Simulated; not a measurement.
```
CELL_PARAMETERS angstrom
      3.15936     0.00000     0.00000
     -1.57968     2.73608     0.00000
      0.00000     0.00000    24.49000
ATOMIC_POSITIONS crystal
  S  0.66667 0.33333 0.37263
  W  0.33333 0.66667 0.43698
  S  0.66667 0.33333 0.50116
  Zn 0.66667 0.33333 0.62340
  O  0.33333 0.66667 0.62565
```

Values marked by level come from PBE+D3(BJ) (plane waves to 420 eV, PAW); PBE+D3(BJ) with spin-orbit coupling (plane waves to 420 eV, PAW); HSE06 (plane waves to 420 eV, PAW). Geometries and values that name no level are of the first. Values not marked SOC have no spin–orbit coupling. Its k-point mesh 12×12×1, Fermi–Dirac width 0.01 eV. HSE06 ran on meshes of its own (9×9×1); its edges and gaps are taken over the mesh and over extra points off it, mostly where PBE has its edges. A dipole correction is on.

Q: Name the layers and their stacking, and give its binding, gap and band alignment.

A: ZnO-ML (1×1) on WS2 (1×1), started at antiparallel, no shift (WS2 trigonal-prismatic (1H); facing Zn atop S, held by symmetry; ZnO-ML a predicted or substrate-bound sheet, here free; layers strained to one cell).
step of the vacuum level across the stack (top less bottom): +0.53 eV
in-plane strain of ZnO-ML against the same sheet relaxed alone: -3.4 %
interaction energy of the frozen layers: -28.2 meV/Å²
interaction energy without the D3 term at this geometry: +2.3 meV/Å²
PBE gap over the mesh and listed points off it: 0.61 eV, indirect (lowest direct gap 1.57 eV)
valence and conduction edges under the vacuum level of the lower face: 4.39 and 3.78 eV
HSE06 gap at the same geometry: 1.57 eV
PBE+SOC gap at the same geometry: 0.53 eV
valence and conduction offsets, upper less lower, from the shift of the potential inside the sheets: +1.30 and +1.01 eV
pair of offsets from the separate layers' vacuum levels: +1.13 and +0.84 eV
alignment: type II (staggered)
